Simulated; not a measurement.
Take Na2Te in the anti-fluorite structure (space group Fm-3m, No. 225) as the base.

```xyz
3
Lattice="0.0000 3.6230 3.6230 3.6230 0.0000 3.6230 3.6230 3.6230 0.0000" Properties=species:S:1:pos:R:3 pbc="T T T"
Na     1.8115     1.8115     1.8115
Na     5.4345     5.4345     5.4345
Te     0.0000     0.0000     0.0000
```

Cartesian axes are those of the cell as printed.

Level of theory: PBEsol (PAW; 420 eV plane waves; no SOC).

Before the change:

- Valley order = Γ 2.02 eV; X along ⟨100⟩ 2.94 eV
- Electron mass = 0.21 mₑ (at Γ)

Perturbation: biaxial strain +2.08 %, plane normal [111], relaxed out of plane (Cartesian); in-plane vectors clamped, the third vector and the atoms free.

**Question.** Predict the new valley order.

**Answer.** The valley order (the lowest conduction-band minima on the path, energy above the VBM, named in the base's zone) goes from Γ 2.02 eV; X along ⟨100⟩ 2.94 eV to Γ 1.88 eV; X along [001] 2.87 eV.

**Question.** What does the calculation give for the electron mass after the change?

**Answer.** The electron mass stays 0.21 mₑ (at Γ).

**Question.** Estimate the effect on the ratio −ε⊥/ε∥.

**Answer.** The ratio −ε⊥/ε∥ amounts to 0.65.

**Question.** What does the calculation give for the energy relative to the base after the change?

**Answer.** The energy grows by 3.2 meV/atom.

Spin-orbit coupling, missing from the scalar runs, can matter with Te. The levels and masses belong to the bands next to the band gap. Effective masses come from finite differences of ±0.01 Å⁻¹. Whether these cells are dynamically stable was not tested.
